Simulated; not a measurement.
**BaAg2GeS4: strain along the normal**

BaAg2GeS4 (I-42m, 22.765 Å³/atom and stress up to 0.01 GPa in the relaxed cell, c along z) under an equal strain ε in the (001) plane with the normal axis free, as in a coherent film. PBEsol in a plane-wave DFT program (PAW, default set), 420 eV, 7×7×7 Γ-centred mesh, Fermi-Dirac smearing 0.05 eV; ions are relaxed, or left where forces stay under 0.02 eV/Å, within the symmetry of each cell.

Here s stands for strain and y for normal strain.

```csv
strain (%),normal strain (%)
-3.00,?
-1.50,2.73
-0.75,1.27
0.00,0.00
0.75,-1.15
1.50,-2.16
```

The 5 complete rows are fitted with a straight line, y against s. Means: s 0, y 0.138. About the means, the sum of products is -9.1500 and the sum of squares of s is 5.6250; the slope is their ratio. Least squares gives y = 0.138 - 1.6267·s. Residuals (row less fit): 0.152, -0.088, -0.138, -0.068, 0.142; standard error 0.158 (degrees of freedom: 3). The slope, -1.63 ± 0.07, is the elastic response of the normal axis, −2C13/C33.

**Question.** Predict the withheld y at s = -3.00 from the fit, and compare with the calculation.

**Answer.** y = 0.138 - 1.6267 × (-3.00) = 5.018%. The calculation gives 6.12%, 1.102% above the prediction (13.3 % of the range of y with this row included). The row lies outside the fitted rows, so this is an extrapolation. From the scatter of the fitted rows alone, a prediction at this place has a standard error of 0.264%, so the miss is 4.2 times that.

A polynomial of degree 2 through the 8 other runs of the series gives 6.02 there, so most of the miss is curvature that the fit leaves out. The start is a measured cell from the literature; how it stands against other phases or cation orders wasn't checked. Rows are the converged runs of the series near zero and its far end; series whose fitted rows scatter by over a few per cent of the range, as at a crossing or softening among them, aren't shown in this form, nor equations of state whose B0' disagrees with the runs' pressures. Most that stay on the fit to the last digits aren't either.
